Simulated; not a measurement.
Functionals compared on the (10-11) surface of epsilon TaN in its 1x1 cell (cut with top plane N, bottom plane N), outermost plane spacing 0.55 Å in the ideal cut, in the program (plane waves, PAW). The structure was relaxed with PBE; the other rows are single points on it, each with its references at the same level. Cutoff 420 eV (500 eV for r2SCAN).

Slab: 30 atoms, N15Ta15, 11.7 Å thick at the start; k 8x7x1, smearing 0.1 eV, dipole-corrected; all atoms relaxed; held to the start's symmetry, so lower structures may exist; no spin, no spin-orbit, no U. These notes are the PBE run's.

```tsv
functional	surface energy (J/m²)	work function of the top face (eV)	rough cost of the single point
PBE	2.33	4.03	–
LDA	2.90	4.37	about 8 core-minutes (a rough figure)
PBEsol	2.69	4.13	around 9 core-minutes (rough)
RPBE	(withheld)	(withheld)	roughly 9 core-minutes
r2SCAN	2.59	4.04	around 13 core-minutes (rough)
```

Problem. Complete the blanks.

Solution. 
- RPBE, surface energy (J/m²): 2.08
- RPBE, work function of the top face (eV): 3.88

The program is an electronic-structure code.
